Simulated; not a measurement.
Structure of amorphous germanium selenide (Ge45Se45) (periodic cell):

```xyz
90
Lattice="13.1806 -0.8341 0.6554 -0.8341 14.2872 0.1418 0.6554 0.1418 13.0365" Properties=species:S:1:pos:R:3 pbc="T T T"
Ge     7.6988     5.5248     8.6097
Ge     1.3054     2.9916     8.3715
Ge     5.5745     7.3840     6.4670
Ge    10.2109     9.7506     1.4995
Ge     2.1198     0.1311    10.6528
Ge    10.1235     6.4714     6.9873
Ge     4.8686     9.9794    13.3113
Ge     7.7948     8.5708     6.8602
Ge    12.1587     6.2843     9.3006
Ge     9.3926    13.5133    12.5710
Ge     3.3436     6.9580    12.5684
Ge     9.6581     4.5583    11.2749
Ge     9.9163     9.2439     4.0228
Ge     8.7823    10.9217     8.2885
Ge     6.2762    10.4586     3.3018
Ge     5.2595    12.3886     1.0327
Ge     8.2861     1.3469     9.3698
Ge     6.1698     4.3565     3.3652
Ge     7.2318     8.6370    13.2677
Ge    10.7555     3.0901     1.5533
Ge     3.3187     5.5035     4.7454
Ge     4.4120    11.8023     5.5966
Ge    10.5983     8.5527    11.7008
Ge     0.6351     9.2066     3.4643
Ge    10.5361     0.1868     3.1024
Ge    11.6400     6.4375     1.9478
Ge    13.2836     1.5525    13.6903
Ge     2.2817     2.4566    11.7201
Ge     1.5493    13.3955     4.2901
Ge    11.8775     2.8417     7.1026
Ge     4.4571     2.6611     7.1735
Ge     4.5215     6.6301     2.4814
Ge     2.2519     3.3490     1.9724
Ge    11.6350     8.5989     7.3190
Ge     5.8284     0.0921    11.1358
Ge     2.1201    11.5107     0.5798
Ge     0.6316    10.2275     9.2426
Ge     8.0186     1.9615    12.8075
Ge     8.5873    11.7592    10.9392
Ge     5.6567     1.1380     5.3820
Ge     3.9569    -0.0647     7.6132
Ge     6.1346     8.6797    10.2675
Ge    11.9845     4.5054     3.6664
Ge    11.7277    13.4186    13.5222
Ge     9.7192     2.2291     5.1755
Se     9.4918     7.2365     1.0155
Se     3.1551    13.0408     9.9549
Se     5.5730    13.6688     7.1528
Se     6.1530    12.1318    11.4932
Se    10.0719     1.4694    11.2819
Se    11.5038    10.2169     9.1230
Se     6.5361     8.0064     2.7887
Se     9.3407     2.9693     7.5897
Se     2.2011     3.0627     6.1528
Se     4.1269     3.3455    12.9494
Se     2.0230    12.2765     6.5992
Se    12.2308     5.1851     6.1257
Se     8.8631     6.9164    10.6369
Se     4.0883    13.7421     3.8757
Se     5.7720     6.2896    13.1243
Se     5.7931     4.9182     5.8730
Se     8.2686    -0.1076     1.3156
Se     3.7742     9.1635    11.1847
Se    12.8431     4.8513    13.3385
Se    12.9058     7.4745    11.3875
Se     7.4221     2.1279     3.9756
Se    11.9253     9.9743     5.2689
Se     0.7007     8.5207     7.2793
Se     9.0095    13.2837     9.0109
Se     5.3068     6.6750     8.8759
Se     0.6793     1.5661     2.0606
Se     6.2203    10.2497     8.2248
Se     8.1035    10.5036     5.2102
Se     4.0422     2.9201     3.5218
Se     9.8379    -0.2162     5.3871
Se    10.9479    12.3787     2.7283
Se     0.6703     0.6966     8.7821
Se     8.3557     3.9326     0.7060
Se     1.3336     5.5036     2.6035
Se     3.0030     3.7613     9.8268
Se     2.2519    11.2042     3.1661
Se     0.0113    12.6431    11.8017
Se    12.5581     3.5687     9.4522
Se     2.8178     8.2714     1.6951
Se     7.8226    10.7738     1.3207
Se     9.2921     6.9916     4.7088
Se     3.5834     8.0597     5.4250
Se     3.1804    13.8519     0.4951
Se     7.3503     3.7459    10.4523
Se    -0.3224     9.3917     1.1325
```

Method: PBE, scalar-relativistic without spin-orbit coupling, PAW (unnamed code default set, large-core Se) (plane waves to 420 eV).

A CHGNet melt-quench gave the starting glass, which DFT then relaxed. The hot cell started wider than the set density and was brought back towards it in steps. It is the lowest in DFT energy of 8 quenches. It is a model cell: composition and starting density were chosen by hand, and all elements were melted together. No dispersion term was used. Its density started from a set value of 4.64 and ended at 4.64 g/cm³. The simulated quench (nominally 30 K/ps over its main leg) is rapid and tends to freeze in more defects than a deposited or slowly cooled glass has. Values belong to this one cell and scatter from quench to quench. The volume was held where the preparation left it and the shape relaxed, at a PBE pressure of 1.1 GPa. Stress components on the final sampling reach 1.1 GPa.

Cut-offs for bonds: Ge-Ge 2.85 Å, Ge-Se 2.84 Å, Se-Se 2.76 Å.

Problem. Give the coordination numbers, mean bond lengths and angles.

Solution. 
| Quantity | Result |
|---|---|
| Mean coordination of Ge | 3.38 (2 with 2, 24 with 3, 19 with 4) |
| Mean coordination of Se | 2.62 (17 with 2, 28 with 3) |
| Mean Ge-Se bond | 2.551 Å (spread 0.095 Å, 118 counted) |
| Mean Ge-Ge bond | 2.649 Å (spread 0.103 Å, 17 counted) |
| Bond angle at Ge | mean 101.4°, spread 16.6° |
| Bond angle at Se | mean 95.8°, spread 14.5° |
